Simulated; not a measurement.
Cubic perovskite BaLiF₃ was calculated with HSE06 (plane waves, PAW).

Input file:

Input:
```yaml
crystal:
  lattice:
    - [3.9624393031, 0.0, 0.0]
    - [0.0, 3.9624393031, 0.0]
    - [0.0, 0.0, 3.9624393031]
  atoms:
    - { symbol: Ba, position: [0.0, 0.0, 0.0] }
    - { symbol: Li, position: [0.5, 0.5, 0.5] }
    - { symbol: F, position: [0.5, 0.0, 0.5] }
    - { symbol: F, position: [0.0, 0.5, 0.5] }
    - { symbol: F, position: [0.5, 0.5, 0.0] }
basis:
  ecutwfc: 460
  ecutrho_ratio: 4
  xc_grid: 2
kpoints:
  mp_grid: { grid: [6, 6, 6] }
hamiltonian:
  xc: hse06
  dispersion: none
  pseudopotentials: { kind: paw }
scf:
  occupations: { method: fermi_dirac, width: 0.01 }
  convergence: { dr2_threshold: 0.0000000005 }
output:
  forces: true
  stress: true
  eigenvalues: true
```

Q: How many irreducible k-points, plane waves at Γ does the program set up, and what pressure does the run end with?

A: 20 irreducible k-points, 1365 plane waves at Γ; P = 2.04 GPa, so the cell is compressed and would expand at this level.

Excerpt of the program's output:

```
WARN output.stress: scf.exx.energy_threshold = 1e-6 eV is looser than the 5e-8 eV advised for a stress under a hybrid functional (1e-8 eV for each atom of the …
Crystal: 5 atoms, lattice volume = 62.214 Å³
Basis set: ecut = 460 eV, 1365 PW (Γ), exchange–correlation on 60×60×60 points (8 copies of the dense FFT grid, shifted against one another)
Bands: 22, of which v1, the nominal top of the filled ones, is band 17 counted from 1 (16 counted from 0)
Symmetry: 48 space group operations
Space group: Pm-3m (ITA 221), of the structure as read, at distance tolerance 4.0e-5 Å
k-points: 20 of 216
SCF iter   1: F=—  HF=-8588.417705 eV  |F-HF|=—  |Δ(HF+E_count)|=         —  Δρ=1.26e-3  dr2=4.48e-4
SCF iter   2: F=-8588.417952 eV  HF=-8588.417875 eV  |F-HF|=7.74e-5  |Δ(HF+E_count)|=   1.70e-4  Δρ=5.63e-4  dr2=5.58e-5
Crystal: 5 atoms, lattice volume = 62.214 Å³
Initial density: handed on by an earlier stage of this run
  ...
Crystal: 5 atoms, lattice volume = 62.214 Å³
SCF iter   7: F=—  HF=-8592.981970 eV  |F-HF|=—  |Δ(HF+E_count)|=   1.10e-8  Δρ=3.08e-6  dr2=3.53e-9
SCF iter   8: F=-8592.981970 eV  HF=-8592.981970 eV  |F-HF|=3.46e-11  |Δ(HF+E_count)|=   1.20e-9  Δρ=3.12e-7  dr2=5.43e-11
SCF 3 converged in 8 iterations: F = -8592.981970 eV  dr2 = 5.43e-11
Free energy (F): -8592.981970 eV
Internal energy: -8592.981970 eV  (E = F + TS)
E sigma→0 (E₀):  -8592.981970 eV
Fermi energy:    7.939261 eV
--- Forces (eV/Å), atoms counted from 1 ---
  atom   1  Ba    -0.00000000     0.00000000    -0.00000000
  atom   2  Li     0.00000000    -0.00000000     0.00000000
  atom   3  F      0.00000000    -0.00000000     0.00000000
  atom   4  F      0.00000000     0.00000000    -0.00000000
  atom   5  F      0.00000000     0.00000000    -0.00000000
--- Stress (GPa, compression-positive) ---
        2.040169       0.000000       0.000000
        0.000000       2.040169       0.000000
        0.000000      -0.000000       2.040169
  P = ⅓ Tr σ = 2.0402 GPa (20.402 kbar)
```

The cell is one volume of an energy–volume scan, off the minimum.

The PAW data were made under PBE.

Note: this is a single point with the structure held cubic; no distorted structure was tried.

It cost around 100 core-seconds (rough) of CPU time.

The program is a quantum-chemistry and plane-wave code.
